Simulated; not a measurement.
Structure of amorphous Si26O36C8 (periodic cell): The frame is taken from the quench, at a set temperature of 300 K (mean kinetic temperature of the stretch 373 K), run with the CHGNet potential and a short-range wall. O atoms were pushed apart under 1.9 Å during the dynamics, to hinder bonds among them. The volume is set by the preparation, not predicted. It is a model cell: composition and starting density were chosen by hand, and all elements were melted together. Levels lie close to the Fermi energy in this frame, and no moments were tried. The stretch lasted under a few ps.

```
CELL_PARAMETERS angstrom
      9.95673     0.00000     0.00000
      0.00000     9.95673     0.00000
      0.00000     0.00000     9.95673
ATOMIC_POSITIONS crystal
  Si 0.65493 0.26456 0.36277
  Si 0.28713 0.38946 0.21274
  Si 0.85109 0.19202 0.59562
  Si 0.90582 0.62966 0.57844
  Si 0.65166 0.45565 0.91786
  Si 0.72784 0.48905 0.58486
  Si 0.71242 0.78180 0.25506
  Si 0.91098 0.26226 0.19072
  Si 0.56802 0.82256 0.49588
  Si 0.18769 0.00362 0.56708
  Si 0.44595 0.11804 0.23023
  Si 0.53995 0.52186 0.20492
  Si 0.90484 0.69877 0.34694
  Si 0.24770 0.98870 0.25109
  Si 0.71197 0.80329 0.75227
  Si 0.30971 0.03220 0.82447
  Si 0.36084 0.74629 0.85746
  Si 0.14142 0.32343 0.52823
  Si 0.89725 0.56664 0.10335
  Si 0.17864 0.55681 0.98554
  Si 0.05658 0.02440 0.01736
  Si 0.90158 0.94717 0.58673
  Si 0.38207 0.27741 0.67673
  Si 0.77790 0.90906 0.95918
  Si 0.16304 0.54691 0.74418
  Si 0.78508 0.19462 0.90623
  O  0.26842 0.67714 0.73139
  O  0.79866 0.52035 0.96436
  O  0.71986 0.29324 0.51319
  O  0.85001 0.22860 0.75851
  O  0.05689 0.96434 0.65634
  O  0.59562 0.66816 0.23093
  O  0.20871 0.17802 0.54450
  O  0.90583 0.95595 0.31698
  O  0.93244 0.42424 0.18914
  O  0.11680 0.51876 0.36309
  O  0.20305 0.41412 0.07060
  O  0.65710 0.29444 0.92071
  O  0.63884 0.89047 0.36596
  O  0.16489 0.05531 0.89343
  O  0.97354 0.28370 0.52897
  O  0.03855 0.57800 0.64806
  O  0.72213 0.04848 0.91149
  O  0.28732 0.68027 0.99698
  O  0.04305 0.18070 0.24558
  O  0.87825 0.77460 0.67565
  O  0.72728 0.86800 0.11735
  O  0.52776 0.16935 0.36309
  O  0.54553 0.47667 0.04700
  O  0.30778 0.96808 0.67308
  O  0.39346 0.90246 0.89836
  O  0.77660 0.21167 0.25853
  O  0.93672 0.92309 0.98065
  O  0.50699 0.66719 0.86435
  O  0.22613 0.40504 0.65906
  O  0.03975 0.61771 0.04275
  O  0.61930 0.41802 0.29917
  O  0.37651 0.52036 0.25050
  O  0.62308 0.89056 0.63771
  O  0.37815 0.26387 0.17685
  O  0.89730 0.18854 0.03725
  O  0.37435 0.18302 0.81981
  C  0.30826 0.81049 0.43296
  C  0.64050 0.51639 0.74021
  C  0.12000 0.08109 0.17331
  C  0.18324 0.41209 0.35651
  C  0.60620 0.64864 0.77063
  C  0.22115 0.91509 0.40915
  C  0.40856 0.74718 0.47983
  C  0.92133 0.87071 0.41027
```

All values below come from PBE, scalar-relativistic without spin-orbit coupling (plane waves to 420 eV, PAW). Sampling: the zone centre alone; Fermi-Dirac width 0.02 eV; no spin polarisation. One k-point is coarse where levels lie close to the Fermi energy, as here: forces can move by some tenths of an eV/Å on a denser mesh.

What static pressure (without the ions' kinetic part) does the frame have on this sampling and cutoff?

2.74 GPa

Give the forces on the atoms.


| atom | Fx | Fy | Fz |
|---|---|---|---|
| Si1 | 1.63 | 2.67 | -2.36 |
| Si2 | 0.14 | 0.80 | -2.42 |
| Si3 | -0.14 | 0.45 | -0.79 |
| Si4 | -2.38 | -0.56 | -2.12 |
| Si5 | -0.30 | 0.99 | 0.84 |
| Si6 | -0.62 | 1.18 | -1.26 |
| Si7 | -0.64 | 0.22 | 0.83 |
| Si8 | 1.20 | -0.06 | -0.89 |
| Si9 | 0.15 | -1.58 | 0.25 |
| Si10 | 0.71 | 0.09 | -1.34 |
| Si11 | -0.04 | 0.08 | -2.09 |
| Si12 | -1.82 | -0.51 | -0.38 |
| Si13 | -0.57 | -1.53 | 0.65 |
| Si14 | -0.52 | -1.44 | -2.12 |
| Si15 | 0.78 | -0.78 | -0.62 |
| Si16 | 0.68 | -1.43 | 0.73 |
| Si17 | -0.40 | -2.29 | 1.51 |
| Si18 | -1.98 | 0.05 | -1.91 |
| Si19 | -0.41 | -0.92 | 0.21 |
| Si20 | -0.17 | -1.02 | 0.35 |
| Si21 | 1.66 | 0.79 | 0.39 |
| Si22 | 0.52 | -0.66 | 0.85 |
| Si23 | 1.19 | -0.31 | 0.59 |
| Si24 | -1.26 | -2.88 | 1.86 |
| Si25 | 1.44 | 0.59 | 0.72 |
| Si26 | -0.20 | 1.37 | 0.53 |
| O27 | 0.66 | 0.80 | 0.67 |
| O28 | 0.88 | 0.43 | 1.36 |
| O29 | 0.75 | -0.81 | 1.84 |
| O30 | 0.28 | -0.21 | 0.02 |
| O31 | -0.98 | 0.66 | -0.68 |
| O32 | 0.44 | 0.95 | -0.23 |
| O33 | 1.08 | -2.41 | 1.09 |
| O34 | 0.29 | 0.31 | 0.85 |
| O35 | -0.77 | -0.86 | -0.59 |
| O36 | 0.53 | 0.28 | -0.43 |
| O37 | 0.23 | 1.28 | -0.61 |
| O38 | 1.10 | -1.81 | 0.33 |
| O39 | -0.42 | -0.05 | -0.17 |
| O40 | -1.29 | -0.69 | 0.56 |
| O41 | 1.92 | 0.89 | 0.63 |
| O42 | 2.18 | -0.87 | 0.96 |
| O43 | -1.45 | 1.04 | -0.46 |
| O44 | 0.32 | 0.17 | -1.09 |
| O45 | 0.11 | 0.46 | 0.54 |
| O46 | -2.01 | 0.33 | 0.50 |
| O47 | 0.06 | 0.31 | -2.58 |
| O48 | -0.04 | -0.38 | 1.79 |
| O49 | 0.45 | 0.38 | -0.54 |
| O50 | 0.22 | 0.84 | 0.30 |
| O51 | -1.00 | 1.21 | -0.90 |
| O52 | -2.24 | 0.04 | 1.88 |
| O53 | 1.77 | -0.15 | -0.61 |
| O54 | -0.82 | 0.71 | 0.22 |
| O55 | -0.93 | -0.25 | 0.14 |
| O56 | -0.32 | 0.45 | -0.63 |
| O57 | 0.71 | -2.04 | 1.17 |
| O58 | 2.03 | 0.31 | -0.69 |
| O59 | 0.12 | 0.64 | 0.13 |
| O60 | 0.67 | -1.69 | 0.40 |
| O61 | 0.00 | 0.55 | -2.16 |
| O62 | 0.01 | 0.62 | -1.08 |
| C63 | 1.28 | 1.02 | 1.01 |
| C64 | -0.94 | 0.19 | 2.20 |
| C65 | -1.22 | 1.49 | 0.28 |
| C66 | -2.68 | -0.20 | 3.76 |
| C67 | 1.01 | 0.21 | -0.85 |
| C68 | -0.50 | -0.38 | 1.84 |
| C69 | -0.36 | 0.14 | -0.50 |
| C70 | 0.23 | 2.76 | -1.71 |
(forces in eV/Å)
